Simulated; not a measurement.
PbF₄ (I4/mmm, No. 139) was calculated with r²SCAN (plane waves, PAW).

Run with plane-wave cutoff 560 eV, 12×12×12 k mesh, Fermi–Dirac smearing 0.01 eV, scalar-relativistic PAW data made under PBE.

Computed at the level's own relaxed cell.

Problem. Predict the band gap, lattice parameter a, c axis length and bulk modulus.

Solution. 
- band gap = 2.72 eV (on the SCF k mesh)
- lattice parameter a = 4.295 Å
- c axis length = 7.959 Å
- bulk modulus = 26.5 GPa

Note: the bulk modulus is −V dP/dV from two relaxed cells at ±2 % in volume.

Spin–orbit coupling is not included; with these elements it can move the gap by several tenths of an eV or more.

It cost very roughly 3 core-minutes of CPU time.
